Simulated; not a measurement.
Consider BeTe in the zinc blende structure (space group F-43m, No. 216; a = 5.664 Å). Axes: x, y, z lie along the cube axes.

It is then changed as follows: the cell is stretched by 5.20 % along z with no lateral relaxation; the atoms relax in the strained cell.

Levels (PAW): PBE (420 eV, without spin-orbit coupling); HSE06+SOC (420 eV, with spin-orbit coupling).

The geometry is relaxed with PBE.

| Item | Result |
|---|---|
| PBE valence-band top at Γ | 0.00, 0.00, -0.28 eV |
| PBE lowest conduction level above the VBM at special points | X 1.95 eV; M 2.27 eV; N 2.74 eV; Γ 3.23 eV |

With HSE06+SOC at the same geometry, the valence-band top at Γ (three highest Kramers pairs, from the VBM) changes from 0.00, 0.00, -0.28 eV to 0.00, -0.19, -1.11 eV; the lowest conduction level above the VBM at special points changes from X 1.95 eV; M 2.27 eV; N 2.74 eV; Γ 3.23 eV to X 2.31 eV; M 2.64 eV; N 3.22 eV; Γ 3.84 eV.

Single points use the geometry relaxed with PBE. The hybrid gap comes from the SCF mesh plus the semilocal run's edge points and a few special points and is an upper bound. The spin-orbit shifts are approximate. Spin-orbit coupling, missing from the scalar runs, can matter with Te. The levels and masses belong to the bands next to the band gap. No phonon test of stability was made. k-point labels follow each cell's own Brillouin zone.
